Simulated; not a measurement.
Results of LDA (PAW) for cubic perovskite PbTiO3 (cubic high-temperature phase).

Run with plane-wave cutoff 520 eV, 8×8×8 k mesh, Fermi–Dirac smearing 0.01 eV, no spin polarisation, scalar-relativistic PAW data made under PBE.

Equation-of-state points:

```csv
V (Å³/atom),E − E_lowest (meV/atom)
11.015,30.37
11.250,13.01
11.484,3.15
11.718,0.00
11.953,2.88
12.187,11.17
12.421,24.30
```

Estimate the bulk modulus and its pressure derivative from these points.

V0 = 11.719 Å³/atom, B0 = 206 GPa, B′ = 4.4 (fit to the energies at full precision).

Measured, for comparison: equilibrium volume per atom 12.14 Å³/atom (0 K, cubic phase extrapolated to 0 K; as tabulated in Bilc et al. (2008), arXiv:0805.0753). Computed less measured: equilibrium volume per atom -3.5 %.

Note: the relaxation could not lower the start's symmetry, so the cell can be a saddle point above a distorted one.

Spin–orbit coupling is not included; it can shift volumes and moduli of such heavy elements.

Static lattice: no zero-point or thermal effects.

The program is an electronic-structure code.
